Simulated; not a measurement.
Consider the following.

```
Rh
1.0
    2.66438     0.00000     0.00000
    1.33219     2.30742     0.00000
    1.33219    -0.76914     2.23271
Rh
1
Direct
  0.00000   0.00000   0.00000
```

No spin polarisation.

Level of theory: PBE, spin-orbit coupling left out. k-mesh 29×29×29 (Γ-centred); smearing 0.1 eV (Fermi–Dirac).

### Question
What pressure (mean of the normal stresses, compression positive) does the calculation give?

### Answer
6.9 GPa.

### Question
Predict the band gap.

### Answer
Zero.

The cells carry an imposed strain or load. No phonon test of stability was made. The final runs are not spin-polarised. The cell was made from Rh in the fcc (Cu type) structure (space group Fm-3m, No. 225) by this change: biaxial strain −1.67 %, plane normal [111], relaxed out of plane.
